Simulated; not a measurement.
wurtzite AlAs, (0001) cell, strained to GaAs +3.0% (AlAs held in this type, which need not be the stable form; held in plane at the lattice of GaAs strained by +3 %): strain +3.19 and +3.19 % in plane, -1.32 % along the normal after relaxing.

```
CELL_PARAMETERS angstrom
      4.17107     0.00000     0.00000
     -2.08553     3.61225     0.00000
      0.00000     0.00000     6.55407
ATOMIC_POSITIONS crystal
  Al 0.33333 0.66667 0.99764
  As 0.33333 0.66667 0.37836
  Al 0.66667 0.33333 0.49764
  As 0.66667 0.33333 0.87836
```

Levels used, each named beside its values: PBE (plane waves to 420 eV, PAW); HSE06 (plane waves to 420 eV, PAW); HSE06 with spin-orbit coupling (plane waves to 420 eV, PAW). Geometries and values that name no level are of the first. Values not marked SOC have no spin–orbit coupling; PBE gaps are too small against experiment. Its k-point mesh 6×6×3, Fermi–Dirac width 0.01 eV. HSE06 ran on meshes of its own (6×6×3); its edges and gaps are taken over the mesh and over extra points off it, mostly where PBE has its edges.

All levels ran on one geometry.

```csv
level,mesh,gap (eV),valence edge over the mean potential (eV),conduction edge (eV)
HSE06,6×6×3,1.72,0.52,2.25
HSE06+SOC,6×6×3,1.66,0.59,2.25
```
